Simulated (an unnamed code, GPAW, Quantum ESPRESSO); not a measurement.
# SrFe2As2 (I4/mmm, 5 atoms in the cell) computed with different codes at matched settings

Self-consistent single point.

```
Sr(FeAs)2
1.0
   -1.96205     1.96205     5.83556
    1.96205    -1.96205     5.83556
    1.96205     1.96205    -5.83556
Sr Fe As
1 2 2
Cartesian
  0.00000   0.00000   0.00000
  1.96205   0.00000   2.91778
  0.00000   1.96205   2.91778
  0.00000   0.00000   7.57456
  0.00000   0.00000   4.09657
```

Shared settings, as the unnamed code writes them: kpoints.mp_grid.grid = 4 4 4; scf.occupations.method = gaussian; scf.occupations.width = 0.2 eV. Potentials and cutoffs stand in the table.

```csv
code,model,pressure (GPa),largest force (eV/Å),cutoff
Quantum ESPRESSO,"PBEsol, PSlibrary ultrasoft (PBE) pseudopotentials",-1.08,0.312,55 Ry
unnamed code,"PBEsol, PAW files made with PBE",-2.18,0.143,default
GPAW,"PBEsol, GPAW PAW datasets PBEsol (made by gpaw-setup)",-0.82,0.353,800 eV
```

Spin polarisation is off in all three runs, so these are values of the non-magnetic state, not of the stripe antiferromagnetic ground state of SrFe2As2.

The spread over the programs that give each value: pressure within 1.36 GPa; largest force within 0.210 eV/Å.

The unnamed code's pressure is given at a fixed set of plane waves, as the other plane-wave codes print theirs; with its correction for the finite basis it is -2.13 GPa. In the pressure, the unnamed code (by 1.10) lies more than 1 GPa from the median of the plane-wave programs. The potentials differ in their valence: the unnamed code's run treats 72 electrons per cell, the other two 36.

On the base mesh (6 6 6) the same programs gave: the unnamed code pressure -2.13 GPa; Quantum ESPRESSO pressure -1.03 GPa; GPAW pressure -0.75 GPa.

The starting cell comes from a database of computed structures (which also holds hypothetical and non-ambient phases and stackings), without a prior relaxation at this level.

Left out of this page: CP2K (on another mesh); Elk (not drawn, or without a comparable value); SIESTA (unsound by tests on forces, stress, charge or solver warnings).

Keys are those of the unnamed code.
